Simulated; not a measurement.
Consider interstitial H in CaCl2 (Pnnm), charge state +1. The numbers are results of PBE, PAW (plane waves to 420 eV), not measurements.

Settings: 72 host sites, the relaxed PBE lattice, the Γ point alone, smearing 0.01 eV, spin-restricted, no image-charge correction. Energies are static. The charge state is imposed; whether it is stable for some Fermi level was not computed. Sites that were not tried may lie lower.

The step: a concerted move, in which H travels most; the atom moves 1.73 Å along (0.00, 0.18, 0.31) of the unit cell; the moving atom starts with neighbours Cl at 1.45, Cl at 1.77 Å and ends with Cl at 1.40, Cl at 1.87 Å. On the band's own sampling the forward barrier is 0.21 eV. Harmonic modes of the moving H atom alone, all others held, come from finite differences of 0.015 Å. The saddle point's order was not checked.

Give the atom's modes at both geometries.

start 21.9, 23.6, 37.8 THz; saddle point 3.6i, 15.1 and 72.3 THz.

What attempt frequency and zero-point change of the barrier follow from these modes alone?

ν = (21.9 × 23.6 × 37.8) / (15.1 × 72.3) ≈ 18 THz. The zero-point energy changes the barrier by h/2 × (87.5 − 83.3) THz = 0.009 eV. One atom's modes give a rough prefactor, not that of the whole cell.
